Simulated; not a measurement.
Density of states of SrMg2 (P6_3/mmc, 12 atoms in the cell).

```xyz
12
Lattice="6.4838 0.0000 0.0000 -3.2419 5.6151 0.0000 0.0000 0.0000 10.4514" Properties=species:S:1:pos:R:3 pbc="T T T"
Sr     0.0000     3.7434     0.6345
Sr     3.2419     1.8717     5.8602
Sr     0.0000     3.7434     4.5912
Sr     3.2419     1.8717     9.8169
Mg     0.0000     0.0000     0.0000
Mg     0.0000     0.0000     5.2257
Mg     3.2419     3.7414     2.6128
Mg    -1.6192     4.6783     7.8385
Mg     1.6227     0.9369     2.6128
Mg     0.0000     1.8738     7.8385
Mg     4.8611     0.9369     2.6128
Mg     1.6192     4.6783     7.8385
```

Computed with PBEsol, default PAW files made with PBE (plane waves).

SCF settings: basis.ecutwfc = 420 eV; kpoints.mp_grid.grid = 5 5 3; hamiltonian.xc = pbesol; hamiltonian.pseudopotentials = {kind: paw} (the program's default PAW files); scf.occupations.method = cold; scf.occupations.width = 0.2 eV. Keys of the DOS step: output.dos.nscf_kmesh.grid = 8 8 5; output.dos.method = {smearing: {sigma: 0.02}} eV.

The starting cell comes from a database of published, mostly measured structures (it also holds non-ambient and calculated ones), without a prior relaxation at this level.

Total DOS (both spins), as means of the tabulated values in each energy bin; the zero is the program's Fermi level or highest filled level, and the curve is cut to this window:

```
E (eV) | states/eV/cell
    -7.88 |  0.00
    -7.62 |  0.00
    -7.38 |  0.00
    -7.12 |  0.00
    -6.88 |  0.00
    -6.62 |  0.00
    -6.38 |  0.00
    -6.12 |  0.00
    -5.88 |  0.00
    -5.62 |  0.02
    -5.38 | ## 0.71
    -5.12 | #### 1.44
    -4.88 | ####### 2.76
    -4.62 | ######## 3.08
    -4.38 | ######## 2.91
    -4.12 | ####### 2.72
    -3.88 | ###### 2.29
    -3.62 | ######## 3.10
    -3.38 | ######### 3.38
    -3.12 | ############ 4.77
    -2.88 | ######## 3.01
    -2.62 | ############# 5.22
    -2.38 | ####### 2.73
    -2.12 | ############# 5.15
    -1.88 | ############# 4.88
    -1.62 | ############## 5.43
    -1.38 | #################### 7.59
    -1.12 | ########### 4.20
    -0.88 | ################# 6.64
    -0.62 | #################### 7.56
    -0.38 | ################## 7.01
    -0.12 | ######################## 9.18
     0.12 | ######################## 9.13
     0.38 | ######################### 9.54
     0.62 | ##################### 8.20
     0.88 | ############################## 11.6
```

The two bins next to zero hold about 9 states/eV/cell, so this is a metal. The 8 8 5 mesh is coarse for a smearing of 0.02 eV: much of the zigzag from bin to bin is sampling noise, and only the broad rise towards the Fermi level should be read from the curve.

Keys are those of the program.
